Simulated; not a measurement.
We look at the surface energy of the Ru(0001) slab, the mean of its two faces. Reaction: 10 Ru (hcp) → cell A.

A: a slab of Ru (hcp, P6₃/mmc) cut along (0001), 10 atoms, hexagonal cell of 2.72 Å (6.4 Å²), symmetry P-3m1, 19.2 Å thick under 16 Å of vacuum, in-plane vectors held at the crystal's; planes from bottom to top: Ru × 10; all atoms within 0.5 Å of the crystal's sites, so no reconstruction; spin state with PBE: run without spin.

The program with PAW potentials; structures come from PBE relaxations, nuclei static, no net charge. The program runs with its PAW set soft_1. Other levels take these structures. The lattices are those relaxed with PBE, so at other levels the solids can be strained, which adds to the spread. A dispersion term was computed only with PBE (D3(BJ)) and r2SCAN (D4), and is taken off here.

Measured surface energy, not of this face alone: 3.04 J/m² (estimated from liquid surface tension; average face; as tabulated in arXiv:1906.07467). It is no value for one ideal face, so it sets the scale and ranks no level.

What do the levels (PBE, LDA, PBEsol, RPBE, r2SCAN) give beside the measured value?


| Level | computed (J/m²) | computed less measured |
|---|---|---|
| PBE | 2.63 | -0.41 |
| LDA | 3.20 | 0.16 |
| PBEsol | 3.04 | 0.00 |
| RPBE | 2.40 | -0.64 |
| r2SCAN | 2.85 | -0.19 |

The levels span 0.80 J/m², from RPBE (2.40) to LDA (3.20).
